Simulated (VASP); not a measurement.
**KCl: band gap against strain**

KCl (rock salt, Fm-3m, 30.535 Å³/atom and stress up to 0.03 GPa in the relaxed cell, cube axes along x, y and z) under a strain ε along a cube axis (axis z), the other axes held. PBEsol in VASP (plane waves, PAW), 480 eV, 8×8×8 Γ-centred mesh, Gaussian smearing 0.05 eV; ions are relaxed, or left where forces stay under 0.02 eV/Å, within the symmetry of each cell. Gaps are the smallest on the run's k-mesh, which can miss an edge that lies off it, without spin-orbit coupling; in all rows the valence edge lies at Γ and the conduction edge at Γ.

Here s stands for strain and Eg for gap.

| strain (%) | gap (eV) |
|---|---|
| 0.00 | 5.086 |
| 0.50 | 5.069 |
| 1.00 | 5.051 |
| 1.50 | 5.034 |
| 3.00 | ? |

The 4 complete rows are fitted with a straight line, Eg against s. Means: s 0.75000, Eg 5.0600. About the means, the sum of products is -0.043500 and the sum of squares of s is 1.2500; the slope is their ratio. Least squares gives Eg = 5.0861 - 0.03480·s. Residuals (row less fit): -0.0001, 0.0003, -0.0003, 0.0001; standard error 0.0003 (degrees of freedom: 2). Over these rows the gap moves by -3.48 ± 0.03 eV per unit strain.

Task: What does the fit predict for Eg at s = 3.00, and how far is the calculated value from it?

Result: Eg = 5.0861 - 0.03480 × 3.0 = 4.9817 eV. The calculation gives 4.984 eV, 0.0023 eV above the prediction (2.3 % of the range of Eg in the table). The row lies outside the fitted rows, so this is an extrapolation. The scatter of the fitted rows lies at the last printed digit.

Rows are the converged runs of the series near zero and its far end, less any whose ions stayed unrelaxed beside relaxed ones; series whose fitted rows scatter by over a few per cent of the range, as at a crossing or softening among them, aren't shown in this form. Most that stay on the fit to the last digits aren't either.
